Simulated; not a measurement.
Li: alloy series

The reference is Li in the bcc (W type) structure (space group Im-3m, No. 229; a = 3.434 Å).

The other end (x = 1) is Na in the bcc (W type) structure (space group Im-3m, No. 229): 36.24 Å³/atom, gap zero.

Na replaces a fraction x of Li; each row is one arrangement (x, atoms in the cell, starting space group or random), fully relaxed.

Calculations: PBEsol (PAW, no spin-orbit coupling).

Notes on the quantities. mixing energy: to 0.01 eV only: unlike meshes or grids; deviation of the volume from the linear: Vegard-type) interpolation.

```json
[
 {"case": "base", "density": "0.57 g/cm³", "mixing energy": "–", "shortest interatomic distance": "2.974 Å", "deviation of the volume from the linear": "–"},
 {"case": "x(Na) = 0.25, 4 atoms, P2/m", "density": "0.75 g/cm³", "mixing energy": "+0.02 eV/atom", "shortest interatomic distance": "___", "deviation of the volume from the linear": "-0.3 %"},
 {"case": "x(Na) = 0.25, 4 atoms, Cmmm", "density": "0.75 g/cm³", "mixing energy": "+0.02 eV/atom", "shortest interatomic distance": "___", "deviation of the volume from the linear": "-0.6 %"},
 {"case": "x(Na) = 0.333, 3 atoms, I4/mmm", "density": "0.80 g/cm³", "mixing energy": "+0.03 eV/atom", "shortest interatomic distance": "___", "deviation of the volume from the linear": "-0.9 %"},
 {"case": "x(Na) = 0.5, 4 atoms, P2_1/m", "density": "0.88 g/cm³", "mixing energy": "+0.05 eV/atom", "shortest interatomic distance": "3.138 Å", "deviation of the volume from the linear": "-0.3 %"},
 {"case": "x(Na) = 0.75, 4 atoms, R-3m", "density": "0.98 g/cm³", "mixing energy": "+0.03 eV/atom", "shortest interatomic distance": "3.467 Å", "deviation of the volume from the linear": "-0.2 %"},
 {"case": "x(Na) = 0.75, 4 atoms, Immm", "density": "0.98 g/cm³", "mixing energy": "+0.03 eV/atom", "shortest interatomic distance": "3.347 Å", "deviation of the volume from the linear": "-0.1 %"}
]
```

What belongs in the blanks?


- x(Na) = 0.25, 4 atoms, P2/m, shortest interatomic distance: 2.977 Å
- x(Na) = 0.25, 4 atoms, Cmmm, shortest interatomic distance: 2.994 Å
- x(Na) = 0.333, 3 atoms, I4/mmm, shortest interatomic distance: 3.040 Å

These are small ordered cells, not random alloys; other orderings at the same x differ. Whether these cells are dynamically stable was not tested. Under x(Na) = 0.25, 4 atoms, P2/m, x(Na) = 0.25, 4 atoms, Cmmm and x(Na) = 0.333, 3 atoms, I4/mmm the cell changed shape so far that it is another structure.
